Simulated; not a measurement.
Starting structure for the (11-20) surface of hexagonal WC in its 1x1 cell (cut with top plane C + W, bottom plane C + W), outermost plane spacing 1.46 Å in the ideal cut.

```xyz
16
Lattice="2.8467 0.0000 0.0000 0.0000 5.0611 0.0000 0.0000 0.0000 26.5000" Properties=species:S:1:pos:R:3 pbc="T T T"
C      1.4234     4.2176     8.1364
W      0.0000     2.5306     8.1364
C      1.4234     1.6870     9.5974
W      0.0000     0.0000     9.5974
C      1.4234     4.2176    11.0585
W      0.0000     2.5306    11.0585
C      1.4234     1.6870    12.5195
W      0.0000     0.0000    12.5195
C      1.4234     4.2176    13.9805
W      0.0000     2.5306    13.9805
C      1.4234     1.6870    15.4415
W      0.0000     0.0000    15.4415
C      1.4234     4.2176    16.9026
W      0.0000     2.5306    16.9026
C      1.4234     1.6870    18.3636
W      0.0000     0.0000    18.3636
```

Computed with PBE (plane waves to 420 eV, PAW).

Model: 16-atom slab, C8W8, 10.2 Å thick at the start (thin: gaps and levels are the slab's own), 13x8x1 mesh, Fermi-Dirac 0.1 eV, dipole correction, all atoms relaxed; symmetry of the start imposed; no spin, no spin-orbit, no U.

Question: Which atoms move most when this structure relaxes, how far, and what energy is gained?

Answer: the energy falls by 0.95 eV. Moves over a fifth of the largest (Å, atoms counted from 1):

```csv
atom,Δx,Δy,Δz
C1,0.00,-0.13,0.16
C15,0.00,-0.13,-0.16
W2,0.00,0.10,0.10
W16,0.00,0.10,-0.10
```

Path of the relaxation:

| step | E − E_final (eV) | largest force component (eV/Å) |
|---|---|---|
| 1 | 0.947 | 2.711 |
| 2 | 0.196 | 1.249 |
| 3 | 0.012 | 0.259 |
| 4 | 0.000 | 0.040 |
| 5 | 0.000 | 0.008 |
